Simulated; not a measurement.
## BP under a change: biaxial strain +2.50 %, plane normal [111], relaxed out of plane

Consider BP in the zinc blende structure (space group F-43m, No. 216; a = 4.520 Å). Axes: x, y, z lie along the cube axes.

Perturbation: tensile biaxial strain of 2.50 % in the plane normal to [111], as in epitaxy on a mismatched substrate; the out-of-plane cell vector and the atoms relax.

All numbers come from DFT with PBEsol, PAW potentials and a 420 eV plane-wave cutoff, no spin-orbit coupling. Γ-centred 13×13×13 mesh, Fermi–Dirac width 0.05 eV.

```tsv
quantity	base	changed	shift
space group	F-43m (No. 216)	R3m (No. 160)	–
shortest interatomic distance	1.957 Å	1.960 Å	+0.003 Å
energy relative to the base (free energy F)	0 meV/atom	+19 meV/atom	+19 meV/atom
pressure (mean of the normal stresses, compression positive)	-0.1 kbar	-68.3 kbar	-68.2 kbar
band gap	1.11 eV	0.99 eV	-0.12 eV
gap character	–	indirect, Γ → F–Γ (17 % along)	–
smallest direct gap	3.38 eV	3.02 eV	-0.36 eV
hole mass	–	0.15 mₑ out of plane, 0.50 mₑ in plane (at Γ)	–
valence-band top at Γ (three highest levels, from the VBM)	0.00, 0.00, 0.00 eV	0.00, -0.21, -0.21 eV	–
out-of-plane strain	–	-0.50 %	–
ratio −ε⊥/ε∥	–	0.20	–
```

Final structure (turned so that z lies along the plane normal):

```yaml
crystal:
  lattice:
    - [3.27616, 0.00000, 0.00000]
    - [1.63808, 2.83724, 0.00000]
    - [1.63808, -0.94575, 2.59674]
  atoms:
    - { symbol: B, position: [0.00165, 0.99918, 0.99753] }
    - { symbol: P, position: [0.49835, 0.25082, 0.75247] }
```

Effective masses come from finite differences of ±0.01 Å⁻¹. No phonon test of stability was made. k-point labels follow each cell's own Brillouin zone.
